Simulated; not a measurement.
**Rh, response to strain**

Start from Rh in the fcc (Cu type) structure (space group Fm-3m, No. 225; a = 3.802 Å; relaxed with 0.1 eV smearing).

Strains are applied to the cell and any free atomic positions relax.

All numbers come from Kohn–Sham DFT with the r2SCAN functional, run with PAW and 500 eV plane waves, no spin-orbit coupling.

Candidates:
(a) isotropic strain −0.50 %
(b) isotropic strain −2.50 %
(c) isotropic strain −3.00 %

Notes on the quantities. energy relative to the base: free energy F.

Q: Roughly how many meV/atom does each strain cost relative to the base? List them highest first.

A: (c) isotropic strain −3.00 % (+110 meV/atom), (b) isotropic strain −2.50 % (+75 meV/atom), (a) isotropic strain −0.50 % (+2.8 meV/atom)

No phonon test of stability was made. All final runs are without spin polarisation.
